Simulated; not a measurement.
Smallest direct gap on the k points sampled of PbZrO3 (Amm2, No. 38, 5 atoms in the cell; start mp-20337; a measured phase of this formula has another space group) at several levels of theory

No measured value is used here.

```
level (code)                                 value (eV)
-------------------------------------------  ----------
dielectric-dependent PBEsol hybrid        3.96
HSE06                                     3.98
PBE0                                      4.65
r²SCAN0                                    ___
```

### Question
Complete the blanks.

### Answer

- r²SCAN0, value (eV): 4.98

At these levels the smallest gap is indirect and lower: dielectric-dependent PBEsol hybrid 3.67, HSE06 3.68, PBE0 4.36, r²SCAN0 4.68 eV. Computed values are for a static lattice. Levels without +SOC have no spin–orbit coupling; where heavier elements are present it shifts gaps, mostly down, and can invert bands.  The dielectric-dependent PBEsol hybrid took an exact-exchange fraction of 0.164 (1/ε∞ as computed). Values are at the PBEsol cell. Cutoffs differ between the levels. The program's density-functional and Hartree–Fock values are scalar-relativistic unless marked +SOC, with PAW data made under PBE.

A start named mp-… is a Materials Project structure, which need not be a measured phase.
